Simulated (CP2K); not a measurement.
# How far to go with shifted k-point meshes: ZnSe (R3m, 2 atoms in the cell)

```
ZnSe
1.0
    3.98925     0.00000     0.00000
    1.99462     3.45479     0.00000
    1.99462     1.15160     3.25721
Zn Se
1 1
Direct
  0.00512   0.00512   0.00512
  0.25000   0.25000   0.25000
```

Level of theory: LDA (Pade form), GPW, DZVP-MOLOPT-SR-GTH basis, GTH-PADE potentials (GTH_POTENTIALS) run with CP2K.

Base settings: CUTOFF = 600 Ry; REL_CUTOFF = 50 Ry; SMEAR/METHOD = FERMI_DIRAC; ELECTRONIC_TEMPERATURE = 116.05 K; KPOINTS/SCHEME = MONKHORST-PACK 3 3 3; XC_FUNCTIONAL = PADE; Zn/BASIS_SET = DZVP-MOLOPT-SR-GTH-q12; Zn/POTENTIAL = GTH-PADE-q12; Se/BASIS_SET = DZVP-MOLOPT-SR-GTH-q6; Se/POTENTIAL = GTH-PADE-q6.

Shifted meshes do not hold Γ, so a gap read on them misses any band edge there.

Only quantities that move along the ladder and can be compared are tabulated.

The starting cell has typed, rounded lattice constants, without a prior relaxation at this level. Its lattice was rescaled by up to half a per cent. One atom was moved a little off its site on purpose. Values carry the incompleteness of an atom-centred basis.

Steps (KPOINTS/SCHEME): MONKHORST-PACK 2 2 2; MACDONALD 3 3 3 0.1666666667 0.1666666667 0.1666666667; MONKHORST-PACK 4 4 4; MACDONALD 5 5 5 0.1 0.1 0.1; MONKHORST-PACK 6 6 6; MACDONALD 7 7 7 0.07142857143 0.07142857143 0.07142857143; MONKHORST-PACK 8 8 8; MACDONALD 9 9 9 0.05555555556 0.05555555556 0.05555555556; MONKHORST-PACK 10 10 10; MACDONALD 11 11 11 0.04545454545 0.04545454545 0.04545454545; MONKHORST-PACK 12 12 12; MACDONALD 13 13 13 0.03846153846 0.03846153846 0.03846153846; MONKHORST-PACK 14 14 14; MONKHORST-PACK 16 16 16.

Question: What is the coarsest KPOINTS/SCHEME that holds the forces within 0.005 eV/Å of the last step, with all finer ones?

Answer: MONKHORST-PACK 6 6 6; the step before is off by 0.006 eV/Å.

Question: What is the coarsest KPOINTS/SCHEME that holds the free energy within 5 meV/atom of the last step, with all finer ones?

Answer: MACDONALD 3 3 3 0.1666666667 0.1666666667 0.1666666667; the step before is off by 28 meV/atom.

| KPOINTS/SCHEME | free energy less the last step's (meV/atom) | pressure (GPa) | largest difference of a force vector from the last step's (eV/Å) | gap on the mesh (eV) |
|---|---|---|---|---|
| MONKHORST-PACK 2 2 2 | 27.51 | -1.45 | 0.522 | 3.070 |
| MACDONALD 3 3 3 0.1666666667 0.1666666667 0.1666666667 | 0.72 | -1.79 | 0.104 | 2.672 |
| MONKHORST-PACK 4 4 4 | -0.31 | -1.82 | 0.026 | 2.283 |
| MACDONALD 5 5 5 0.1 0.1 0.1 | -0.13 | -1.82 | 0.006 | 2.000 |
| MONKHORST-PACK 6 6 6 | -0.04 | -1.82 | 0.001 | 1.801 |
| MACDONALD 7 7 7 0.07142857143 0.07142857143 0.07142857143 | -0.01 | -1.82 | 0.000 | 1.657 |
| MONKHORST-PACK 8 8 8 | 0.00 | -1.82 | 0.000 | 1.551 |
| MACDONALD 9 9 9 0.05555555556 0.05555555556 0.05555555556 | 0.00 | -1.82 | 0.000 | 1.470 |
| MONKHORST-PACK 10 10 10 | 0.00 | -1.82 | 0.000 | 1.407 |
| MACDONALD 11 11 11 0.04545454545 0.04545454545 0.04545454545 | 0.00 | -1.82 | 0.000 | 1.358 |
| MONKHORST-PACK 12 12 12 | 0.00 | -1.82 | 0.000 | 1.318 |
| MACDONALD 13 13 13 0.03846153846 0.03846153846 0.03846153846 | 0.00 | -1.82 | 0.000 | 1.285 |
| MONKHORST-PACK 14 14 14 | 0.00 | -1.82 | 0.000 | 1.258 |
| MONKHORST-PACK 16 16 16 | 0.00 | -1.82 | 0.000 | 1.217 |
